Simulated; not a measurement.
Terminations of the (111) surface of fcc Ag, measured from the surface 'clean 1x1'. Atoms come from or go to: Ag: fcc Ag, Bi: rhombohedral Bi, Co: hcp Co, ferromagnetic, Fe: bcc Fe, ferromagnetic, Ga: alpha gallium, I: ½ I2(g), In: tetragonal indium, Li: bcc Li, Mg: hcp Mg, Mn: fcc-type Mn, layered antiferromagnet, Ru: hcp Ru, Sc: hcp Sc, W: bcc W. ΔE is the energy of forming the row's surface from that one (negative: more stable at these reservoirs); the vacuum level's shift is aligned on the shared bottom. No zero-point or thermal terms. These are constructed structures in small cells; real faces may alloy, dewet or reconstruct in larger ones, and not all known structures of the face are among them. Slabs of about 12 Å, Fermi-Dirac smearing of 0.1 eV. Bottom of the slabs: a bare face, its two planes held. Relaxed from the named starts with such symmetry as they have, on meshes of like density; energies extrapolated to zero smearing; spin only where a row says so; no spin-orbit coupling, no U. Brackets mark spin-polarised runs, whose order is one that fits the cell. A dash marks a value that is undefined for that row (no clear gap, or no work function of a gapped slab) or was not read reliably on its mesh.

These are PBE (plane waves to 420 eV, PAW) values and carry that method's errors.

```csv
surface,atoms added per 1x1,ΔE per 1x1 (eV),shift of the vacuum level (eV),work function (eV)
a pseudomorphic layer of Sc in the host's stacking,+1 Sc,0.45,-0.61,3.80
a pseudomorphic layer of Ru in the host's stacking,+1 Ru,1.98,0.91,5.34
a pseudomorphic layer of Ga in the other hollow,+1 Ga,-0.15,-0.15,4.28
"a pseudomorphic layer of Fe in the host's stacking [spin, 3.0 μB a cell]",+1 Fe,1.40,-0.08,4.33
"(√3x√3)R30° layer of Bi, one a cell, on the site that continues the host's stacking",+0.333 Bi,[?],-0.18,4.23
a layer of Mg in place of the third plane,"-1 Ag, +1 Mg",-0.22,0.02,4.48
"(√3x√3)R30° layer of Li, one a cell, on the site that continues the host's stacking",+0.333 Li,[?],-2.24,2.17
"a layer of Mn in place of the third plane [spin, 3.9 μB a cell]","-1 Ag, +1 Mn",0.69,-0.04,4.41
"p(2x2) layer of I, one a cell, on the site that continues the host's stacking",+0.25 I,-0.35,0.50,4.94
a pseudomorphic layer of In in the host's stacking,+1 In,0.00,-0.62,3.82
a pseudomorphic layer of W in the host's stacking,+1 W,[?],1.11,5.56
"a pseudomorphic layer of Co in the other hollow [spin, 1.8 μB a cell]",+1 Co,[?],0.32,4.75
```

Problem. Some entries are withheld; supply them.

Solution. 
- (√3x√3)R30° layer of Bi, one a cell, on the site that continues the host's stacking, ΔE per 1x1 (eV): 0.07
- (√3x√3)R30° layer of Li, one a cell, on the site that continues the host's stacking, ΔE per 1x1 (eV): -0.11
- a pseudomorphic layer of W in the host's stacking, ΔE per 1x1 (eV): 2.18
- a pseudomorphic layer of Co in the other hollow [spin, 1.8 μB a cell], ΔE per 1x1 (eV): 1.55
